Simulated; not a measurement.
Base system: a 16-atom supercell of KBr in the rock salt structure (space group Fm-3m, No. 225; a = 6.705 Å) at its relaxed geometry.

Method: PBE (PAW; 420 eV plane waves; no spin-orbit coupling).

Base values:

| Property | Result |
|---|---|
| Pressure | 0.0 GPa |

Perturbation: one Br atom is replaced by Se, atoms relaxed at fixed cell, starting from a slightly rattled geometry.

Problem. Estimate the effect on the pressure.

Solution. The pressure hardly moves (0.0 GPa against 0.1 GPa).

Problem. Predict the new largest displacement of a host atom from its site in the perfect cell.

Solution. The largest displacement of a host atom from its site in the perfect cell comes out as 0.06 Å.

Other magnetic orders, which the real material may have, were not ruled out. The cell is small, so the values are those of an ordered compound at a high defect concentration; dilute-limit values will differ. The defect cell is spin-polarised and ends with 1.0 μB.
